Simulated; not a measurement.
```xyz
2
Lattice="2.5951 0.0000 0.0000 1.2975 2.2474 0.0000 1.2975 -0.7491 2.0886" Properties=species:S:1:pos:R:3 pbc="T T T"
B      0.0000     0.0000    -0.0003
N      2.5951     0.0000     1.5667
```

No spin polarisation.

Computed with PBE, no spin-orbit coupling. Γ-centred 16×16×16 mesh, Fermi–Dirac width 0.05 eV.

Q: Predict the gap character and pressure.

A: The gap character comes out as indirect, Γ → F and the pressure (mean of the normal stresses, compression positive) is -8.04 GPa.

The cells carry an imposed strain or load. Whether these cells are dynamically stable was not tested. The cell was made from BN in the zinc blende structure (space group F-43m, No. 216) by this change: biaxial strain +1.25 %, plane normal [111], relaxed out of plane.
